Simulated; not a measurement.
## PbTe (Pnma, No. 62; start mp-2517816; another space group than a measured phase of this formula): properties by level of theory

```tsv
level (code)	cohesive energy (eV/atom)	band gap (eV)
PBEsol	3.41	0.00
r²SCAN	3.01	(withheld)
r²SCAN+rVV10	3.25	0.34
```

**Question.** What belongs in the gaps?

**Answer.** 
- r²SCAN, band gap (eV): 0.39

Computed values are for a static lattice. Levels without +SOC have no spin–orbit coupling; where heavier elements are present it shifts gaps, mostly down, and can invert bands. A gap of zero means that the bands touch or overlap; how far they overlap is not shown.  PBEsol, r²SCAN, r²SCAN+rVV10: the relaxation could not lower the start's symmetry, so the cell can be a saddle point above a distorted one. Each level is taken at its own relaxed cell. Cutoffs differ between the levels. The program's density-functional and Hartree–Fock values are scalar-relativistic unless marked +SOC, with PAW data made under PBE.

Caveats: the relaxation could not lower the start's symmetry, so the cell can be a saddle point above a distorted one (PBEsol, r²SCAN, r²SCAN+rVV10). The program's density-functional and Hartree–Fock values are scalar-relativistic unless marked +SOC, with PAW data made under PBE.

Unless a cell is named, each level is at its own relaxed cell (PBEsol 33.96, r²SCAN 35.44, r²SCAN+rVV10 34.71 Å³/atom).

Computed values are for the static lattice.

A start named mp-… is a Materials Project structure, which can be a computed phase never made.
